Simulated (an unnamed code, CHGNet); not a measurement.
**How the lattice constant a of antifluorite Na2Te moves with the method**

No measured value is used here.

| level (code) | value (Å) |
|---|---|
| CHGNet 0.3.0 (CHGNet) | 7.355 |
| LDA (unnamed code) | 7.112 |
| PBE (unnamed code) | (withheld) |
| rVV10 (unnamed code) | 7.290 |
| HSE06 (unnamed code) | 7.287 |

Task: Complete the blanks.

Result: 
- PBE (unnamed code), value (Å): 7.332

Cutoffs and k meshes differ between the levels. The unnamed code's density-functional and Hartree–Fock values are scalar-relativistic unless marked +SOC, with PAW data made under PBE.

Machine-learned potentials (CHGNet 0.3.0) are trained on DFT data, which may include these solids.
